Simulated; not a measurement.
Effective masses and thermopower of ZnS (I-4m2)

Here is the system:

```yaml
crystal:
  lattice:
    - [0.00000, 2.70773, 2.64232]
    - [2.70773, 0.00000, 2.64232]
    - [2.70773, 2.70773, 0.00000]
  atoms:
    - { symbol: Zn, position: [0.00000, 0.00000, 0.00000] }
    - { symbol: S, position: [0.25000, 0.25000, 0.25000] }
```

All values below come from PBEsol with spin-orbit coupling, rigid bands (plane waves, PAW). Condition of this run: biaxial stress xx = yy = -1 GPa (compression positive) (the target of the relaxation). Cell: cell and atoms relaxed with PBEsol, then loaded as said.

- band gap = 1.99 eV
- electron conductivity mass (300 K, dilute) = 0.177 mₑ
- hole conductivity mass (300 K, dilute) = 0.79 (x), 0.79 (y), 0.66 (z) mₑ
- effective density of states N_c (300 K) = 1.9e18 cm⁻³
- effective density of states N_v (300 K) = 1.8e19 cm⁻³
- density-of-states mass, electrons = 0.177 mₑ
- density-of-states mass, holes = 0.81 mₑ
- Seebeck coefficient, n-type 1e19 cm⁻³, 300 K = -103 μV/K
- Seebeck coefficient, p-type 1e19 cm⁻³, 300 K = 331 μV/K
- best p-type power factor at 300 K for τ = 10 fs (best axis; densities from 1e16 to 1e21 cm⁻³ tried, whether or not they can be reached) = 14.8 μW/(cm·K²) at 3e20 cm⁻³

Rigid bands; masses and Seebeck coefficients take one relaxation time τ for all states and one kind of carrier; polarons and phonon drag are left out.
